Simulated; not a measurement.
Take HgSe in the zinc blende structure (space group F-43m, No. 216) as the base.

```
CELL_PARAMETERS angstrom
      0.00000     3.12999     3.12999
      3.12999     0.00000     3.12999
      3.12999     3.12999     0.00000
ATOMIC_POSITIONS crystal
  Se 0.75000 0.75000 0.75000
  Hg 0.00000 0.00000 0.00000
```

Cartesian axes are those of the cell as printed.

Method: plane-wave PAW DFT at the PBE level (unnamed code 420 eV), no SOC.

For the base:

- Volume per atom: 30.66 Å³
- Pressure: 0.0 GPa

Perturbation: compressive biaxial strain of 0.98 % in the plane normal to [001], as in epitaxy on a mismatched substrate; the out-of-plane cell vector and the atoms relax.

Q: What does the calculation give for the volume per atom and pressure after the change?

A: The volume per atom shrinks by 0.177 Å³ to 30.49 Å³; the pressure (mean of the normal stresses, compression positive) goes from zero to 0.2 GPa.

Whether these cells are dynamically stable was not tested. The final runs are not spin-polarised.
